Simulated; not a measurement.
# GaS: response to strain

The reference is GaS in the beta-GaS type structure (space group P6_3/mmc, No. 194; a = 3.5908 Å, c = 15.4499 Å; layered, stacked along the Cartesian z axis). Axes: x lies along a and z along c of the hexagonal cell.

Strains are applied to the cell and any free atomic positions relax; under biaxial strain the out-of-plane vector relaxes too.

The values are results of PBE-D3(BJ) (PAW; 420 eV plane waves; scalar-relativistic without spin-orbit coupling), earlier PAW set, not measurements.

Notes on the quantities. pressure: mean of the normal stresses, compression positive.

| case | shortest interatomic distance | gap character | hole mass | pressure | band gap |
|---|---|---|---|---|---|
| base | 2.341 Å | indirect, Γ → M | 0.15 mₑ along c, 2.6 mₑ across (at Γ) | 0.00 GPa | 1.56 eV |
| biaxial strain +0.85 %, plane normal [001], relaxed out of plane | 2.350 Å | direct at Γ | 0.15 mₑ out of plane, 2.4 mₑ in plane (at Γ) | -0.74 GPa | 1.45 eV |
| isotropic strain −1.95 % | 2.318 Å | indirect, Γ → M | 0.14 mₑ along c, 2.3 mₑ across (at Γ) | 2.71 GPa | 1.47 eV |
| tensor shear ε_xz = +1.55 % | 2.341 Å | indirect, Γ → V₂ | 2.8 mₑ along x, 2.5 mₑ along y, 0.15 mₑ along z (at Γ) | 0.03 GPa | 1.55 eV |

Masses are band curvatures over ±0.01 Å⁻¹ around the edge. Whether these cells are dynamically stable was not tested. k-point labels follow each cell's own Brillouin zone.
